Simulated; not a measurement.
## How far to go with the k-point mesh: ZnS (P3m1, 4 atoms in the cell)

```
CELL_PARAMETERS angstrom
      1.90045    -3.29168     0.00000
      1.90045     3.29168     0.00000
      0.00000     0.00000     6.22870
ATOMIC_POSITIONS crystal
  Zn 0.66667 0.33333 0.50803
  Zn 0.33333 0.66667 0.00000
  S  0.66667 0.33333 0.87500
  S  0.33333 0.66667 0.37500
```

Method of the run: PBEsol, default PAW files made with PBE (plane waves).

Base settings: basis.ecutwfc = 420 eV; kpoints.mp_grid.grid = 8 8 4; hamiltonian.xc = pbesol; hamiltonian.pseudopotentials = {kind: paw} (the program's default PAW files); scf.occupations.method = fermi_dirac; scf.occupations.width = 0.02 eV.

The second cell is the first with its lattice scaled by 0.98.

Only quantities that move along the ladder and can be compared are tabulated.

The count of work is k-points × plane waves × bands × iterations; it is no time. 

The starting cell has typed, rounded lattice constants, without a prior relaxation at this level. Its lattice was rescaled by up to half a per cent. One atom was moved a little off its site on purpose. The program's pressure includes its estimate of the finite-basis (Pulay) stress.

```csv
kpoints.mp_grid.grid,free energy less the last step's (meV/atom),energy of the compressed cell less the first (meV/atom),pressure (GPa),largest difference of a force vector from the last step's (eV/Å),gap on the mesh (eV),count of work / last
2 2 1,264.11,24.56,0.84,0.131,2.013,0.0035
3 3 2,59.39,15.60,-0.31,0.052,2.058,0.011
4 4 2,12.83,11.49,-0.85,0.016,2.072,0.014
4 4 3,13.58,11.89,-0.80,0.014,2.071,0.016
5 5 3,3.77,10.78,-0.93,0.004,2.075,0.021
6 6 3,1.40,10.50,-0.97,0.001,2.077,0.030
6 6 4,0.90,10.45,-0.98,0.001,2.077,0.043
7 7 4,0.28,10.38,-0.98,0.001,2.077,0.050
8 8 4,0.10,10.35,-0.99,0.000,2.077,0.062
9 9 5,0.04,10.36,-0.99,0.000,2.077,0.089
10 10 5,0.02,10.35,-0.99,0.000,2.077,0.10
11 11 6,0.01,10.35,-0.99,0.000,2.077,0.15
12 12 6,0.00,10.35,-0.99,0.000,2.077,0.18
13 13 7,0.00,10.36,-0.99,0.000,2.077,0.22
14 14 8,0.00,10.36,-0.99,0.000,2.077,0.30
16 16 9,0.00,10.36,-0.99,0.000,2.077,0.41
18 18 10,0.00,10.36,-0.99,0.000,2.077,0.59
19 19 11,0.00,10.36,-0.99,0.000,2.077,0.69
22 22 12,0.00,10.36,-0.99,0.000,2.077,1.0
```

Coarsest kpoints.mp_grid.grid that holds the forces within 0.01 eV/Å of the last step, with all finer ones: 5 5 3, at 0.021 of the last step's count of work; the step before is off by 0.014 eV/Å.

Coarsest kpoints.mp_grid.grid that holds the energy of the compressed cell less the first within 0.5 meV/atom of the last step, with all finer ones: 5 5 3, at 0.021 of the last step's count of work; the step before is off by 1.5 meV/atom.

Coarsest kpoints.mp_grid.grid that holds the pressure within 0.1 GPa of the last step, with all finer ones: 5 5 3, at 0.021 of the last step's count of work; the step before is off by 0.19 GPa.

The energy difference between the two cells stays within 1 meV/atom of the last step's from 5 5 3 on, the total only from 6 6 4 on: much of the error is common to both cells and cancels.

Two neighbours can agree and both be off: 4 4 2 and 4 4 3 differ by 0.75 meV/atom in the free energy, yet lie about 14 meV/atom from the last step.

Keys are those of the program.
